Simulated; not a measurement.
# Carrier properties of AlSb under load (space group Imm2)

Here is the system:

```
AlSb
1.0
    0.04368     3.11899     3.03722
    3.11899     0.04368     3.03722
    3.16268     3.16268     0.00000
Al Sb
1 1
Direct
  0.99782   0.99782   0.00218
  0.75218   0.75218   0.74782
```

The numbers are results of PBEsol with spin-orbit coupling, rigid bands (plane waves, PAW), not measurements. Condition of this run: uniaxial stress along [110] of -2 GPa (compression positive) (the target of the relaxation). How the cell was made: cell and atoms relaxed with PBEsol, then loaded as said.

| Quantity | Value |
|---|---|
| band gap | 0.70 eV |
| electron conductivity mass (300 K, dilute) | 0.25 (x), 0.25 (y), 2.2 (z) mₑ |
| hole conductivity mass (300 K, dilute) | 0.30 (x), 0.30 (y), 0.27 (z) mₑ |
| effective density of states N_c (300 K) | 1.8e19 cm⁻³ |
| effective density of states N_v (300 K) | 3.7e18 cm⁻³ |
| density-of-states mass, electrons | 0.80 mₑ |
| density-of-states mass, holes | 0.28 mₑ |
| Seebeck coefficient, n-type 1e19 cm⁻³, 300 K | -267 μV/K |
| Seebeck coefficient, p-type 1e19 cm⁻³, 300 K | 182 μV/K |
| best p-type power factor at 300 K for τ = 10 fs (best axis; densities from 1e16 to 1e21 cm⁻³ tried, whether or not they can be reached) | 5.1 μW/(cm·K²) at 3e20 cm⁻³ |

Rigid bands; masses and Seebeck coefficients take one relaxation time τ for all states and one kind of carrier; polarons and phonon drag are left out.
